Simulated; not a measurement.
**Dielectric constant ε0 (ions relaxed) of antifluorite Be2C at several levels of theory**

No measured value is used here.

```csv
level (code),value,cell (Å³/atom)
LDA,?,6.48
PBE,14.9,6.76
PBEsol,14.4,6.67
```

Question: Complete the blanks.

Answer: 
- LDA, value: 14.0

Each level is taken at its own relaxed cell. The program's density-functional and Hartree–Fock values are scalar-relativistic unless marked +SOC, with PAW data made under PBE.
